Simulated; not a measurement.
Starting geometry of a relaxation of a model of amorphous Al₂₈O₄₂Ag, as a machine-learned potential (CHGNet) left it. It is a model cell: composition and starting density were chosen by hand, and all elements were melted together.

```xyz
71
Lattice="9.2113 0.0000 0.0000 0.0000 9.2113 0.0000 0.0000 0.0000 9.2113" Properties=species:S:1:pos:R:3 pbc="T T T"
Al     5.2161     2.5528     8.5154
Al     5.4028     7.0327     4.4590
Al     6.0825     7.4129     7.3382
Al     0.9908     8.3877     8.3897
Al     3.2518     7.7087     6.4735
Al     3.2687     6.6691     2.5184
Al     0.5016     2.9226     8.4496
Al     6.3948     6.6867     1.1256
Al     4.9784     1.2314     5.2812
Al     0.6692     5.9516     0.8682
Al     8.0407     5.6351     5.4247
Al     2.5852     2.1994     1.6519
Al     7.2770     0.3980     9.1662
Al     4.6049     4.3063     1.3785
Al     0.4462     8.1287     5.3768
Al     6.9975     3.7265     2.7295
Al     8.1861     7.4006     2.9136
Al     6.4409     3.4168     5.8161
Al     7.5545     1.0528     3.8921
Al     0.1463     1.0624     1.8078
Al     3.4842     5.9322     8.5372
Al     5.0572     0.3640     1.8825
Al     1.6892     4.5374     6.2857
Al     8.0572     0.6601     6.6241
Al     2.8157     1.5332     6.8202
Al     3.8447     4.0355     4.0065
Al     7.4043     4.7066     8.6937
Al     2.6898     0.0429     3.8615
O      4.1804     4.1005     8.8609
O      6.7890     9.0122     7.5476
O      6.4986     3.6939     7.5510
O      5.7536     0.8361     3.5094
O      6.4990     6.4830     5.8307
O      3.7788     8.3981     2.7096
O      2.7397     5.8649     6.8431
O      1.7611     6.8722     9.0129
O      3.9798     1.4481     0.9555
O      4.7246     8.3715     5.4758
O      6.4627     6.9319     3.0412
O      8.5775     1.7885     7.8166
O      6.1627     8.5019     0.9397
O      9.1490     4.5226     9.1405
O      9.1199     8.1100     7.0279
O      4.3998     7.3184     7.8407
O      1.6006     6.2224     2.3302
O      8.3347     6.6284     1.3789
O      8.3422     9.1103     2.7634
O      1.8605     2.9781     7.2912
O      3.1539     1.2248     5.0692
O      1.7212     1.0161     2.7489
O      3.0317     3.8026     2.2175
O      6.7834     6.3502     8.5526
O      8.1637     2.3671     2.7520
O      1.0707     2.2601     0.7544
O      2.3333     9.1153     7.4289
O      4.8259     3.1849     5.2526
O      8.8600     6.8568     4.4446
O      2.1310     7.9616     4.9733
O      6.6312     4.6593     1.1698
O      9.0573     9.1609     0.3501
O      7.3266     4.2840     4.4864
O      4.5396     1.5857     7.2021
O      2.2595     4.0102     4.7630
O      6.8502     1.6636     5.5624
O      8.9246     0.5047     5.0724
O      6.4319     1.8645     0.4219
O      9.1709     4.8743     6.4730
O      4.1245     5.9018     3.9215
O      4.3416     6.1435     1.1250
O      5.2837     3.5948     2.8567
Ag     0.6848     4.1344     3.2185
```

The numbers are results of PBE, scalar-relativistic without spin-orbit coupling (plane waves to 420 eV, PAW), not measurements. Sampling: the zone centre alone; Fermi-Dirac width 0.02 eV; collinear spin, started from a total moment of 1 μB (at the end a net moment of 1.0 μB). The cell is held.

Neighbours within Al-Al 2.66 Å, Al-O 2.48 Å, Al-Ag 2.93 Å, O-O 1.58 Å, O-Ag 2.53 Å, Ag-Ag 3.19 Å count as bonded. Two cations that share two anions don't count as bonded, nor two that share one unless they lie closer than Al-Al 2.59 Å, Al-Ag 2.85 Å, Ag-Ag 3.10 Å.

### Question
What does the relaxation do?

### Answer
The energy falls by 5 meV/atom in 8 steps, and the largest force component goes from 0.72 to 0.022 eV/Å. Self-consistency was reached. Stress components of up to 4.8 GPa stay. Mean coordination at one set of cut-offs (metal atoms count anions alone where O, N, F or Cl are present): Al 4.46 to 4.54, O 3.05 to 3.07, Ag 3.00 to 2.00.

### Question
Which 12 atoms move most, and how (Å, apart from the cell's own change and a common shift)?

### Answer

| atom | dx | dy | dz |
|---|---|---|---|
| O45 | -0.02 | 0.20 | 0.01 |
| Ag71 | -0.06 | 0.18 | -0.02 |
| O66 | -0.06 | -0.15 | 0.08 |
| Al22 | 0.09 | 0.12 | -0.08 |
| Al16 | 0.12 | 0.11 | 0.04 |
| Al1 | -0.09 | -0.08 | 0.09 |
| O61 | 0.00 | -0.06 | 0.12 |
| O70 | 0.07 | 0.08 | 0.05 |
| O46 | -0.02 | 0.05 | -0.10 |
| Al13 | 0.01 | -0.11 | 0.02 |
| O31 | -0.03 | -0.07 | 0.08 |
| O37 | -0.01 | 0.10 | -0.04 |
